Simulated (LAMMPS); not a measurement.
Consider Cu3Au (L1_2), 4000 atoms, at 1440 K and 0 GPa, heated as the crystal in molecular dynamics.

Level of theory: classical MD, pair style eam, the elements' _u3.eam files (universal-3 set of Foiles, Baskes and Daw), run in LAMMPS.

```tsv
frequency (THz)	vibrational (phonon) density of states (1/THz), total	vibrational (phonon) density of states (1/THz), Au	vibrational (phonon) density of states (1/THz), Cu
0.06300	0.1285	0.0646	0.0639
0.3160	0.1298	0.0653	0.0645
0.5690	0.1353	0.0684	0.0669
0.8215	0.1455	0.0746	0.0710
1.075	0.1581	0.0811	0.0770
1.327	0.1688	0.0853	0.0835
1.580	0.1742	0.0853	0.0888
1.833	0.1749	0.0811	0.0938
2.085	0.1723	0.0734	0.0990
2.338	0.1688	0.0633	0.1054
2.591	0.1637	0.0534	0.1103
2.844	0.1565	0.0452	0.1113
3.096	0.1524	0.0387	0.1137
3.349	0.1508	0.0325	0.1183
3.602	0.1476	0.0265	0.1210
3.855	0.1424	0.0217	0.1207
4.107	0.1375	0.0182	0.1194
4.361	0.1347	0.0154	0.1193
4.613	0.1303	0.0128	0.1175
4.866	0.1238	0.0106	0.1132
5.119	0.1168	0.0091	0.1078
5.371	0.1093	0.0077	0.1016
5.624	0.1011	0.0063	0.0949
5.877	0.0926	0.0051	0.0875
6.130	0.0840	0.0042	0.0798
6.383	0.0753	0.0035	0.0718
6.636	0.0655	0.0028	0.0628
6.888	0.0559	0.0022	0.0537
7.141	0.0475	0.0018	0.0457
7.394	0.0400	0.0015	0.0386
7.646	0.0331	0.0012	0.0319
7.899	0.0270	0.0010	0.0260
8.152	0.0225	0.0008	0.0217
8.405	0.0189	0.0007	0.0183
8.657	0.0156	0.0005	0.0151
8.910	0.0129	0.0004	0.0125
9.163	0.0107	0.0004	0.0103
9.416	0.0088	0.0003	0.0084
9.669	0.0074	0.0003	0.0071
9.921	0.0063	0.0002	0.0061
10.17	0.0054	0.0002	0.0052
10.43	0.0047	0.0002	0.0045
10.68	0.0040	0.0001	0.0039
10.93	0.0035	0.0001	0.0033
11.19	0.0030	0.0001	0.0029
11.44	0.0026	0.0001	0.0025
11.69	0.0023	0.0001	0.0022
11.94	0.0020	0.0001	0.0019
12.20	0.0017	0.0001	0.0017
12.45	0.0015	0.0000	0.0014
```

The data show:
- state found: liquid
- mean frequency of the vibrational (phonon) density of states: 3.5 THz

Caution: a run this short can hold a crystal over, or a liquid under, the potential's own melting point, which these runs don't give.
